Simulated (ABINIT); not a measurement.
**Short convergence ladders for Y (P-3m1, 2 atoms in the cell)**

```
CELL_PARAMETERS angstrom
      1.81953    -3.15151     0.00000
      1.81953     3.15151     0.00000
      0.00000     0.00000     5.71281
ATOMIC_POSITIONS crystal
  Y  0.33333 0.66667 0.25875
  Y  0.66667 0.33333 0.75000
```

Base method: PBE, PAW (JTH v2.0 PBE PAW) (plane waves; ABINIT).

Base settings: pseudos = [Y.GGA_PBE-JTH.xml]; ecut = 40 Ry; pawecutdg = 80 Ry; occopt = 7; tsmear = 0.00367493 Ha; ngkpt = 5 5 3; nshiftk = 1; shiftk = 0 0 0; potentials = JTH v2.0 PBE PAW; nband = 16.

The count of work is k-points × plane waves × bands × iterations; it is no time. 

**The k-point mesh**

The second cell is the first with its lattice scaled by 0.98.

Only quantities that move along the ladder and can be compared are tabulated.

These are the values that this program gave, and no reference: the one-centre exchange-correlation terms come from a truncated expansion.

| ngkpt | free energy less the last step's (meV/atom) | energy of the compressed cell less the first (meV/atom) | pressure (GPa) | largest difference of a force vector from the last step's (eV/Å) | count of work / last |
|---|---|---|---|---|---|
| 2 2 1 | -610.61 | -91.89 | -8.38 | 0.049 | 0.024 |
| 2 2 2 | -464.81 | -51.57 | -5.04 | 0.062 | 0.043 |
| 3 3 2 | 52.55 | 7.63 | -0.62 | 0.011 | 0.11 |
| 4 4 3 | 30.53 | 15.73 | 0.17 | 0.019 | 0.26 |
| 5 5 3 | 26.23 | 18.17 | 0.16 | 0.015 | 0.41 |
| 7 7 4 | 0.00 | 19.36 | 0.16 | 0.000 | 1.0 |

Coarsest ngkpt that holds the energy of the compressed cell less the first within 2 meV/atom: not settled: the last two steps still differ by 1.2 meV/atom, over half the tolerance, so the ladder does not show it.

Coarsest ngkpt that holds the forces within 0.02 eV/Å: not settled: the last two steps still differ by 0.015 eV/Å, over half the tolerance, so the ladder does not show it.

Coarsest ngkpt that holds the pressure within 0.05 GPa of the last step, with all finer ones: 4 4 3, at 0.26 of the last step's count of work; the step before is off by 0.79 GPa. The finer, shifted 9 9 5 mesh below gives 0.07 GPa, so the pressure itself is not yet settled to 0.05 GPa.

**Shifted k-point meshes**

In this ladder: shiftk = 0.5 0.5 0.5. In a hexagonal cell such a shift within the plane breaks the threefold symmetry, which can add false in-plane forces on coarse meshes.

Only quantities that move along the ladder and can be compared are tabulated.

These are the values that this program gave, and no reference: the one-centre exchange-correlation terms come from a truncated expansion.

```tsv
ngkpt	free energy less the last step's (meV/atom)	pressure (GPa)	largest difference of a force vector from the last step's (eV/Å)	count of work / last
2 2 1	438.16	6.48	0.804	0.013
3 3 2	-4.30	0.24	0.135	0.047
4 4 3	2.28	0.21	0.083	0.13
9 9 5	0.00	0.07	0.000	1.0
```

Coarsest ngkpt that holds the forces within 0.02 eV/Å: not settled: the last two steps still differ by 0.083 eV/Å, over half the tolerance, so the ladder does not show it.

Coarsest ngkpt that holds the pressure within 0.5 GPa of the last step, with all finer ones: 3 3 2, at 0.047 of the last step's count of work; the step before is off by 6.4 GPa.

Coarsest ngkpt that holds the free energy within 5 meV/atom of the last step, with all finer ones: 3 3 2, at 0.047 of the last step's count of work; the step before is off by 440 meV/atom.

**The SCF threshold**

In this ladder: tolvrs = default. The tightest toldfe lies close to the rounding error of the total energy in double precision, so the last step's count of work is swollen by iterations that no longer improve the result.

The mesh stays at the base's, so the ladder's end is converged at best in this setting alone.

Only quantities that move along the ladder and can be compared are tabulated.

These are the values that this program gave, and no reference: the one-centre exchange-correlation terms come from a truncated expansion.

| toldfe | pressure (GPa) | largest difference of a force vector from the last step's (eV/Å) | count of work / last |
|---|---|---|---|
| 0.0037 Ha | 0.46 | 0.011 | 0.10 |
| 3.7e-05 Ha | 0.15 | 0.003 | 0.15 |
| 3.7e-07 Ha | 0.15 | 0.000 | 0.17 |
| 3.7e-14 Ha | 0.16 | 0.000 | 1.0 |

Coarsest toldfe that holds the forces within 0.01 eV/Å of the last step, with all finer ones: 3.7e-05 Ha, at 0.15 of the last step's count of work; the step before is off by 0.011 eV/Å.

Coarsest toldfe that holds the pressure within 0.05 GPa of the last step, with all finer ones: 3.7e-05 Ha, at 0.15 of the last step's count of work; the step before is off by 0.30 GPa.

On the base run: the starting cell has typed, rounded lattice constants, without a prior relaxation at this level. Its lattice was rescaled by up to half a per cent. One atom was moved a little off its site on purpose. Without a gap this mesh is coarse (it stands for a supercell whose shortest vector is 17 Å).
